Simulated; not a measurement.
**A computed series for TiAl: response to strain**

Take TiAl (space group P4/mmm, No. 123; a = 2.813 Å, c = 4.062 Å; relaxed with 0.1 eV smearing) as the base. Axes: x, y, z lie along a, b, c of the conventional cell.

Strains are applied to the cell and any free atomic positions relax.

All numbers come from r2SCAN (plane waves to 500 eV, PAW, no spin-orbit coupling).

Candidates:
(a) uniaxial strain ε_zz = +1.50 %
(b) uniaxial strain ε_zz = +2.50 %
(c) uniaxial strain ε_zz = +1.00 %

Notes on the quantities. energy relative to the base: free energy F.

Question: Order them by energy relative to the base, highest first.

Answer: (b) uniaxial strain ε_zz = +2.50 % (+5.7 meV/atom), (a) uniaxial strain ε_zz = +1.50 % (+2.1 meV/atom), (c) uniaxial strain ε_zz = +1.00 % (+0.9 meV/atom)

Whether these cells are dynamically stable was not tested. The final runs are not spin-polarised.

The program is an electronic-structure code.
